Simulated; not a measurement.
W (bcc), cell W54, started from the crystal, held near 2 GPa [in the run: it stayed crystalline; mean temperature 305 K (target 300 K)]; MD at a mean temperature of 305 K and a mean pressure of 1.9 GPa, 5.9 ps sampled (in preparation the cell's shape was held), k-points: one point, (1/4, 1/4, 1/4), no spin polarisation or spin-orbit coupling.

Prepared at the same level. The single k-point off the zone centre breaks the cell's symmetry and adds a spurious shear stress. On the run's last frame a denser k-mesh moved the forces by 0.087 eV/Å rms, the static pressure by -0.23 GPa and the free energy by 4 meV/atom, which is about how far such values are converged. Warnings of the run: stress scf threshold loose, symmetry auto disabled.

**Question.** Give the W-W-W angle; first peak of g(r) at the level PBE run with an electronic-structure code.

**Answer.** 
The W-W-W angle comes out as mean 102°, spread 36°, most frequent near 70° and the first peak of g(r) is 2.75 Å, height 9.2.
